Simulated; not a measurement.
1T (CdI2-type) MgBr2, treated with PBE-D4 (plane waves, PAW).

Numerical settings: plane-wave cutoff 500 eV, scalar-relativistic PAW data made under PBE.

Computed at the level's own relaxed cell.

Q: Estimate the equilibrium volume per atom, equilibrium lattice constant a and lattice parameter c that the calculation returns.

A: 
* **equilibrium volume per atom**: 26.76 Å³/atom
* **equilibrium lattice constant a**: 3.829 Å
* **lattice parameter c**: 6.324 Å

The computed numbers hold no vibrational or temperature effects.

The program is a first-principles code.
